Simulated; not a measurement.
Consider V₃Ge in the A15 (Cr3Si type) structure (space group Pm-3n, No. 223; a = 4.705 Å).

Level of theory: PBEsol (plane waves to 420 eV, PAW, no spin-orbit coupling).

Before the change:

| Property | Value |
|---|---|
| Lattice parameter a | 470.5 pm |
| Band gap | zero |

Now apply this change: cell and atoms relaxed at a pressure of 0.7 GPa.

**Question.** What happens to the lattice parameter a and band gap?

**Answer.** The lattice parameter a falls by 0.54 pm, from 470.5 pm to 469.9 pm; the band gap is still zero.

Load acts through the strain it causes; cell and atoms are relaxed under it. Stability against distortions was not tested. Seeded moments were not kept for the base. The final runs are not spin-polarised.

The program is an electronic-structure code.
